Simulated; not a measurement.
Cell and atoms of molten As₂₀Se₂₈I₂: The frame is taken from the liquid, at a set temperature of 1150 K (mean kinetic temperature of the stretch 1116 K), run with the CHGNet potential and a short-range wall. The volume is set by the preparation, not predicted. It is a model cell: composition and starting density were chosen by hand, and all elements were melted together. Levels lie close to the Fermi energy in this frame, and no moments were tried. The stretch lasted under a few ps.

```
CELL_PARAMETERS angstrom
     11.33428     0.00000     0.00000
      0.00000    11.33428     0.00000
      0.00000     0.00000    11.33428
ATOMIC_POSITIONS crystal
  As 0.57666 0.50552 0.20241
  As 0.70944 0.83035 0.37299
  As 0.92166 0.13324 0.96757
  As 0.43865 0.30348 0.65672
  As 0.26646 0.64628 0.52116
  As 0.62419 0.86928 0.02826
  As 0.09916 0.52072 0.70826
  As 0.34543 0.26940 0.89448
  As 0.50221 0.71889 0.16151
  As 0.20034 0.64142 0.19975
  As 0.04825 0.11989 0.19348
  As 0.46390 0.95315 0.52108
  As 0.76670 0.30253 0.24649
  As 0.30072 0.08921 0.14543
  As 0.74762 0.48607 0.43259
  As 0.05472 0.42945 0.48033
  As 0.58830 0.82835 0.81184
  As 0.00204 0.85882 0.09288
  As 0.91509 0.21894 0.71827
  As 0.19000 0.33245 0.06043
  Se 0.70030 0.80962 0.57800
  Se 0.97866 0.60657 0.54977
  Se 0.45251 0.70790 0.93781
  Se 0.71796 0.25212 0.44336
  Se 0.24929 0.89034 0.24898
  Se 0.22020 0.93201 0.01473
  Se 0.05133 0.45206 0.94782
  Se 0.88093 0.91764 0.87517
  Se 0.18335 0.32428 0.61484
  Se 0.69655 0.15006 0.73254
  Se 0.95950 0.70230 0.96135
  Se 0.52851 0.31866 0.96157
  Se 0.97840 0.32399 0.21626
  Se 0.31744 0.47492 0.96762
  Se 0.98718 0.06193 0.63673
  Se 0.81104 0.97233 0.49328
  Se 0.83741 0.38843 0.94349
  Se 0.03199 0.74241 0.28367
  Se 0.46377 0.98726 0.75952
  Se 0.74649 0.60902 0.21899
  Se 0.14035 0.04779 0.36768
  Se 0.44817 0.57947 0.47914
  Se 0.26954 0.86083 0.61594
  Se 0.33654 0.55522 0.69852
  Se 0.49580 0.25677 0.46279
  Se 0.83014 0.11300 0.22780
  Se 0.69857 0.10648 0.94282
  Se 0.20334 0.46158 0.29100
  I  0.55981 0.99056 0.24394
  I  0.63163 0.49517 0.65125
```

Calculation: PBE-D3(BJ), scalar-relativistic without spin-orbit coupling, PAW (unnamed code default set, large-core I and Se) (plane waves to 420 eV). Sampling: one k-point at (1/4, 1/4, 1/4); Fermi-Dirac width 0.1 eV; no spin polarisation. One k-point is coarse where levels lie close to the Fermi energy, as here: forces can move by some tenths of an eV/Å on a denser mesh.

Problem. What static pressure (without the ions' kinetic part) does the frame have on this sampling and cutoff?

Solution. 0.34 GPa

Problem. Predict the force on each atom.

Solution. 
```
atom     Fx     Fy     Fz
----  -----  -----  -----
As1   -1.18   0.15   0.11
As2   -0.15  -0.36  -1.42
As3   -0.93   0.46  -1.33
As4    0.19   0.10  -0.48
As5   -0.97   1.29  -0.11
As6    0.67   0.03  -0.45
As7    0.55  -0.70   1.02
As8   -0.62  -0.15  -0.32
As9   -0.33  -0.44  -0.65
As10  -0.13   0.25  -0.39
As11   0.10   0.16  -0.37
As12  -1.41  -0.57   1.86
As13  -0.48   1.39  -1.15
As14  -0.06  -1.33  -0.37
As15  -0.44  -0.12  -0.04
As16  -0.41  -1.24  -1.65
As17  -0.13  -0.64   0.57
As18   0.00   0.05   0.00
As19  -1.06   1.68   1.43
As20   0.00  -0.49   0.65
Se21  -0.19  -0.24   0.68
Se22  -0.33   1.01   0.38
Se23  -0.19  -0.24   0.13
Se24   0.28   0.74   1.18
Se25   0.88   1.61   0.73
Se26  -0.19   0.15  -0.52
Se27  -1.19  -0.08  -0.17
Se28   0.03  -0.17   0.64
Se29  -0.15   0.17   0.48
Se30   0.12   0.02   0.18
Se31  -0.03   0.67  -0.44
Se32   1.42  -0.32   0.69
Se33   0.99   1.20   0.42
Se34  -0.23   0.48  -0.23
Se35   1.31  -1.82  -0.92
Se36   0.36   0.14   0.02
Se37   1.01  -0.35   0.26
Se38  -0.25  -0.28  -0.16
Se39  -0.26   0.51  -0.78
Se40   1.48   0.12   0.18
Se41  -0.03  -0.35   1.24
Se42   1.56   0.12  -1.63
Se43   1.37   0.09  -1.25
Se44  -0.55   0.23   0.77
Se45  -1.00  -0.48   0.46
Se46  -0.29  -3.34  -0.67
Se47  -0.06   0.46  -0.24
Se48   0.39  -0.42   0.27
I49   -0.50   0.83   0.69
I50    1.02   0.02   0.73
```
(forces in eV/Å)
